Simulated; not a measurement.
## Sr, point defects

The parent structure is a 12-atom supercell of Sr in the fcc (Cu type) structure (space group Fm-3m, No. 225; a = 6.0289 Å) at its relaxed geometry.

One neutral defect a cell, atoms relaxed at fixed cell.

Level of theory: PBE, no SOC, earlier PAW set.

```json
[
 {"case": "perfect supercell", "largest displacement of a host atom from its site in the perfect cell": "–", "pressure": "0.0 GPa"},
 {"case": "Sr vacancy", "largest displacement of a host atom from its site in the perfect cell": "0.04 Å", "pressure": "-0.2 GPa"},
 {"case": "Li interstitial (started 3.01 Å from the nearest host atom), symmetric start", "largest displacement of a host atom from its site in the perfect cell": "0.15 Å", "pressure": "0.8 GPa"},
 {"case": "Li interstitial (started 2.61 Å from the nearest host atom), symmetric start", "largest displacement of a host atom from its site in the perfect cell": "0.84 Å", "pressure": "0.7 GPa"},
 {"case": "Mg on a Sr site, symmetric start", "largest displacement of a host atom from its site in the perfect cell": "0.11 Å", "pressure": "-0.6 GPa"},
 {"case": "Sr interstitial (started 3.01 Å from the nearest host atom), symmetric start", "largest displacement of a host atom from its site in the perfect cell": "0.40 Å", "pressure": "1.4 GPa"}
]
```

The cell is small, so the values are those of an ordered compound at a high defect concentration; dilute-limit values will differ. Defects with a symmetric start kept the site's symmetry and may sit on a saddle; the others started slightly shaken.
